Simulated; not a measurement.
Starting structure for the (110) surface of zinc-blende BAs in its 1x1 cell (cut with top plane As + B, bottom plane As + B).

```xyz
12
Lattice="3.4008 0.0000 0.0000 0.0000 4.8095 0.0000 0.0000 0.0000 28.0000" Properties=species:S:1:pos:R:3 pbc="T T T"
As     0.0000     3.6071     9.7490
B      1.7004     2.4047     9.7490
As     1.7004     1.2024    11.4494
B      0.0000     0.0000    11.4494
As     0.0000     3.6071    13.1498
B      1.7004     2.4047    13.1498
As     1.7004     1.2024    14.8502
B      0.0000     0.0000    14.8502
As     0.0000     3.6071    16.5506
B      1.7004     2.4047    16.5506
As     1.7004     1.2024    18.2510
B      0.0000     0.0000    18.2510
```

Computed with PBE (plane waves to 420 eV, PAW).

Set-up: 12 atoms, As6B6, 8.5 Å thick at the start (thin: gaps and levels are the slab's own); mesh 6x4x1; 0.025 eV smearing; dipole correction on; all atoms relaxed; held to the start's symmetry, so lower structures may exist; no spin, no spin-orbit, no U.

Q: Which atoms move most when this structure relaxes, how far, and what energy is gained?

A: the energy falls by 1.68 eV. Moves over a fifth of the largest (Å, atoms counted from 1):

```json
[
 {"atom": "B2", "Δx": "0.00", "Δy": "0.23", "Δz": "0.39"},
 {"atom": "B12", "Δx": "0.00", "Δy": "0.23", "Δz": "-0.39"},
 {"atom": "As1", "Δx": "0.00", "Δy": "0.03", "Δz": "-0.17"},
 {"atom": "As11", "Δx": "0.00", "Δy": "0.03", "Δz": "0.17"}
]
```

Path of the relaxation:

| step | E − E_final (eV) |
|---|---|
| 1 | 1.684 |
| 2 | 0.516 |
| 3 | 0.031 |
| 4 | 0.008 |
| 5 | 0.000 |
| 6 | 0.000 |
